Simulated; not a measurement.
BeS (model structure, from the rocksalt type, Fm-3m, No. 225), treated with PBE0 form with 50 % exact exchange (plane waves, PAW).

Run with plane-wave cutoff 460 eV, 10×10×10 k mesh, Fermi–Dirac smearing 0.01 eV, scalar-relativistic PAW data made under PBE.

The cell is the one relaxed with PBEsol. Conventional cell: a = 4.5898 Å, b = 4.5898 Å, c = 4.5898 Å, α = 90.00°, β = 90.00°, γ = 90.00°.

```yaml
crystal:
  lattice:
    - [0.00000, 2.29492, 2.29492]
    - [2.29492, 0.00000, 2.29492]
    - [2.29492, 2.29492, 0.00000]
  atoms:
    - { symbol: S, position: [0.00000, 0.00000, 0.00000] }
    - { symbol: Be, position: [0.50000, 0.50000, 0.50000] }
```

### Question
List the 5 lowest band energies at Γ above −25 eV (eV, relative to the valence band maximum), grouping those that round alike.

### Answer
At Γ: -18.61, -0.40 (×3), 9.44.

Note: the cell keeps the symmetry of its start, so it can be a saddle point; cell and atoms aren't relaxed at this level (pressure 0.2 GPa).

A model structure was made by putting elements into a prototype or built by hand; it is no filed structure, need not be a known phase, and can be a saddle point held by its symmetry.

The program is a first-principles code.
